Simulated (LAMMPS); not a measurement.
MD of liquid Si at zero pressure, 1728 atoms, started from the melt; each row is its own run.

Model: classical MD, pair style tersoff, file SiC_1994.tersoff, run in LAMMPS.

| T (K) | volume (Å³/atom) |
|---|---|
| 2110 | 20.738 |
| 2190 | 20.672 |
| 2700 | 20.500 |

**Question.** Fit a straight line, y = a + b x, to these rows (x is the first column, y the second) and predict the run at x = 2360.

**Answer.** Least squares gives a = 21.523 and b = -0.0003798. At x = 2360 the fit predicts 20.627 Å³/atom. The run itself gave 20.50 ± 0.02 Å³/atom, so the fit is 0.63 % high.

Caution (rows 2110; 2360): enthalpy drifts during the constant-pressure average: a transition or slow ageing; fluctuation values are void.

Caution: a run this short can hold a crystal over, or a liquid under, the potential's own melting point, which these runs don't give.
